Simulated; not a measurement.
A structure of Pt 3C slid on a slip plane off equilibrium:

```yaml
crystal:
  lattice:
    - [2.80734, 0.00000, 0.00000]
    - [-1.40367, 2.43123, 0.00000]
    - [1.12294, 0.00000, 20.62966]
  atoms:
    - { symbol: Pt, position: [0.00000, 0.00000, 0.00000] }
    - { symbol: Pt, position: [0.28889, 0.66667, 0.11111] }
    - { symbol: Pt, position: [0.57778, 0.33333, 0.22222] }
    - { symbol: Pt, position: [0.86667, 0.00000, 0.33333] }
    - { symbol: Pt, position: [0.15556, 0.66667, 0.44444] }
    - { symbol: Pt, position: [0.44444, 0.33333, 0.55556] }
    - { symbol: Pt, position: [0.73333, 0.00000, 0.66667] }
    - { symbol: Pt, position: [0.02222, 0.66667, 0.77778] }
    - { symbol: Pt, position: [0.31111, 0.33333, 0.88889] }
```

Calculation: PBE (plane waves to 420 eV, PAW). Scalar-relativistic, without spin–orbit coupling. Its k-point mesh 21×21×3, Fermi–Dirac width 0.05 eV.

Task: What forces act on the atoms (eV/Å, in the order given)?

Result: 
```
atom      Fx      Fy      Fz
----  ------  ------  ------
Pt1   -0.268  -0.623   1.862
Pt2    0.022  -0.008   0.141
Pt3   -0.006   0.005   0.009
Pt4   -0.007  -0.009   0.009
Pt5    0.000   0.000   0.000
Pt6    0.007   0.009  -0.009
Pt7    0.006  -0.005  -0.009
Pt8   -0.022   0.008  -0.141
Pt9    0.268   0.623  -1.862
```
